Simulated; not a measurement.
Substrate model: beta-cristobalite SiO2(111) with single silanols, 2x2 cell, lowest Si atoms H-capped and held; cell 10.3 x 10.3 Å at 60°; in-plane lattice constant set by hand; about 7 Å thick over the host's atoms, 24 atoms held. Calculation: PBE-D3(BJ) (plane waves to 420 eV, PAW). k mesh 1 x 1 x 1. The slab states were run without spin polarisation. Results hold for this slab, coverage and mesh. All energies are electronic energies at 0 K, without vibrations. Each state was relaxed from one prepared geometry.

End state of this step: H2O attacks the fragment of BH3 (twice exchanged) and H2 forms. Atoms near the product:

```
atom    x (Å)   y (Å)   z (Å)
------  -----  ------  ------
Si(8)   4.693  -0.251   7.706
Si(12)  6.914   4.344   7.559
O(29)   5.326   4.360   7.130
O(36)   7.348   2.739   7.525
O(50)   6.772   5.331   8.906
O(52)   2.321   4.008   9.037
H(53)   2.878   4.760   9.306
O(54)   4.817  -0.275   9.339
H(55)   5.602  -0.697   9.714
B(a0)   5.649   6.119   9.243
H(a3)   5.656   2.764  10.523
O(c0)   4.671   5.560  10.045
H(c1)   4.997   2.530  10.242
H(c2)   4.919   4.656  10.309
```

What energy does it take to move H2 into the gas, one a cell, with the surface relaxed behind it, and what are its closest contacts before it leaves?

0.12 eV. Its closest contacts to the rest of the cell: H(a3)...H(c2) 2.04 Å, H(c1)...H(c2) 2.13 Å, H(c1)...O(54) 2.95 Å.

Here BH3 is the monomer. The cristobalite slab is an idealised model of a hydroxylated silica surface, not a relaxed bulk phase.
